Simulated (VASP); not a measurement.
# InSb: stress against strain

InSb (zinc blende, F-43m, 34.620 Å³/atom and stress up to 0.05 GPa in the relaxed cell, cube axes along x, y and z) under a strain ε along a cube axis (axis z), the other axes held. PBEsol in VASP (plane waves, PAW), 480 eV, 8×8×8 Γ-centred mesh, Methfessel-Paxton smearing 0.10 eV; ions are relaxed, or left where forces stay under 0.02 eV/Å, within the symmetry of each cell. Stress is positive for a compressed cell.

Here s stands for strain and y for stress zz.

```
strain (%)  stress zz (GPa)
----------  ---------------
-3.00                     ?
-1.50                  0.98
-1.00                  0.67
-0.50                  0.36
0.00                   0.05
0.50                  -0.25
1.00                  -0.55
1.50                  -0.85
```

Fit y of the 7 rows that show it with a straight line. Means: s 0, y 0.059. About the means, the sum of products is -4.2700 and the sum of squares of s is 7.0000; the slope is their ratio. Least squares gives y = 0.059 - 0.6100·s. Residuals (row less fit): 0.006, 0.001, -0.004, -0.009, -0.004, 0.001, 0.006; standard error 0.006 (degrees of freedom: 5). The slope gives the elastic constant C11 = 61.0 ± 0.2 GPa (± standard error of the fit, which holds the terms cut off).

### Question
Estimate the missing y (s = -3.00); what did the run itself give?

### Answer
y = 0.059 - 0.6100 × (-3.0) = 1.889 GPa. The calculation gives 1.96 GPa, 0.071 GPa above the prediction (2.5 % of the range of y in the table). The row lies outside the fitted rows, so this is an extrapolation. From the scatter of the fitted rows alone, a prediction at this place has a standard error of 0.010 GPa, so the miss is 7.1 times that.

A polynomial of degree 2 through the 12 other runs of the series gives 1.95 there, so most of the miss is curvature that the fit leaves out. This level leaves no gap over 0.05 eV at strain -1.00, -0.50, 0.00, 0.50, 1.00, 1.50 %. Spin-orbit coupling is left out, which can shift these values for the heavy elements here. Rows are the converged runs of the series near zero and its far end, less any whose ions stayed unrelaxed beside relaxed ones; series whose fitted rows scatter by over a few per cent of the range, as at a crossing or softening among them, aren't shown in this form. Most that stay on the fit to the last digits aren't either.
